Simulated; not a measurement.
Consider Mo in the bcc (W type) structure (space group Im-3m, No. 229; relaxed with 0.1 eV smearing).

```yaml
crystal:
  lattice:
    - [-1.58057, 1.58057, 1.58057]
    - [1.58057, -1.58057, 1.58057]
    - [1.58057, 1.58057, -1.58057]
  atoms:
    - { symbol: Mo, position: [0.00000, 0.00000, 0.00000] }
```

Cartesian axes are those of the cell as printed.

The values are results of PBE (PAW, spin-orbit coupling left out), not measurements.

Base values:

| Property | Value |
|---|---|
| Shortest interatomic distance | 2.738 Å |
| Band gap | zero |

It is then changed as follows: uniaxial strain ε_zz = +3.00 %, all other strain components held at zero, atoms relaxed at fixed cell.

Task: Predict the new shortest interatomic distance, energy relative to the base, stress and band gap.

Result: The shortest interatomic distance goes up by 0.0276 Å, from 2.738 Å to 2.765 Å; the energy grows by 19 meV/atom; the stress (xx, yy, zz, yz, xz, xy; compression positive) is (-4.4, -4.4, -12.5, 0.0, 0.0, 0.0) GPa; the band gap remains zero.

No phonon test of stability was made. All final runs are without spin polarisation.
